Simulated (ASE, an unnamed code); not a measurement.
One thermal frame of CoGa (CsCl type), cell Ga27Co27, started from the crystal [in the CHGNet run: it stayed crystalline; mean temperature 306 K (target 300 K); density 8.72 g/cm³, volume +3 % from the start crystal's], 300 K, computed in the unnamed code (plane waves, PAW) at several levels on the same positions and k-sampling (one point, (1/4, 1/4, 1/4)); no spin polarisation or spin-orbit coupling.

The frame comes from MD with CHGNet (ASE). The base level is PBE (cutoff 420 eV), whose static pressure on this k-sampling is 0.0 GPa. On the run's last frame a denser k-mesh moved the forces by 0.021 eV/Å rms, the static pressure by 0.02 GPa and the free energy by -1 meV/atom, which is about how far such values are converged. CHGNet's forces on these frames are only 0.55 times the DFT ones, so the atoms are displaced more than DFT's own dynamics would at this temperature. That check is the base level's. Differences between levels on one k-sampling err less than the absolute values. Cutoffs of the other levels: 500 eV for r2SCAN, the files' default (420 eV for most) otherwise. Volume per atom 12.25 Å³.

```
level   static pressure less the base's (GPa)  rms force change from the base (eV/Å)                      cost
------  -------------------------------------  -------------------------------------  ------------------------
PBE                                         0                                      0                    (base)
r2SCAN                                      ?                                      ?  roughly 2.8 core-minutes
```

### Question
What belongs in the gaps?

### Answer

- r2SCAN, static pressure less the base's (GPa): -7.0
- r2SCAN, rms force change from the base (eV/Å): 0.04

The unnamed code is an electronic-structure program.
